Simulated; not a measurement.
## Element substitutions in ZnO

The reference is ZnO in the wurtzite structure (space group P6_3mc, No. 186; a = 3.230 Å, c = 5.215 Å).

Each row replaces one element on all its sites; cell and atoms are relaxed. With Si the wurtzite network comes apart into layers (a = 2.649 Å, c = 9.454 Å), in which each Si keeps three O neighbours instead of four.

The values are results of an electronic-structure code, PBEsol, PAW, cutoff 420 eV, spin-orbit coupling left out, not measurements.

```
case     shortest interatomic distance    band gap
-------  -----------------------------  ----------
base                           1.969 Å     0.70 eV
Zn → Cr                     (withheld)        zero
Zn → Si                        1.820 Å  (withheld)
Zn → Ti                        1.887 Å     0.23 eV
Zn → Zr                        2.018 Å  (withheld)
```

Complete the table.


- Zn → Cr, shortest interatomic distance: 1.905 Å
- Zn → Si, band gap: zero
- Zn → Zr, band gap: zero

A substituted structure is a hypothetical phase: it was relaxed in the symmetry of its start and not tested for stability. In one run the seeded moments were lost during the SCF. No Hubbard U is applied, and the spin state is the run's own (CrO without spin polarisation); such oxides and halides can in reality be antiferromagnetic insulators. Cells without starting moments had no spin polarisation. A zero or small gap at this level can be the functional's error rather than a property of the material.
